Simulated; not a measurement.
Take CuI in the zinc blende structure (space group F-43m, No. 216; a = 6.078 Å) as the base.

(Cell as relaxed with PBE.)

Levels (PAW, earlier PAW set): PBE (420 eV, spin-orbit coupling left out); r2SCAN (500 eV, spin-orbit coupling left out).

Each level relaxes its own structure.

```
base                      PBE    r2SCAN
-------------------  --------  --------
volume per atom      28.06 Å³  27.28 Å³
lattice parameter a   6.078 Å   6.021 Å
band gap              1.10 eV   1.67 eV
```

One thing is altered: a hydrostatic pressure of 75 GPa.

| quantity | PBE | r2SCAN |
|---|---|---|
| hole mass (degenerate bands, along [100]) | 0.22, 0.26, 0.26 mₑ (at Γ) | 0.25 mₑ (at Γ) |
| smallest direct gap | 2.93 eV | 3.62 eV |
| shift of the gap caused by the change | +0.23 eV | -0.11 eV |
| lattice parameter a | 5.123 Å | 5.110 Å |

PBE's smallest direct gap lies 0.69 eV below r2SCAN's; PBE's shift of the gap caused by the change lies 0.34 eV above r2SCAN's; PBE's lattice parameter a lies 0.013 Å above r2SCAN's (0.3 %). Neither level is exact; r2SCAN is the comparison here, not a measurement.

Spin-orbit coupling, missing from the scalar runs, can matter with I. Load acts through the strain it causes; cell and atoms are relaxed under it. Masses are band curvatures over ±0.01 Å⁻¹ around the edge. Stability against distortions was not tested. Tetrahedral semiconductors of this kind turn to denser phases somewhere between about 1 and 50 GPa; those were not computed, so compressed cells here can lie past the real transition. All final runs are without spin polarisation.
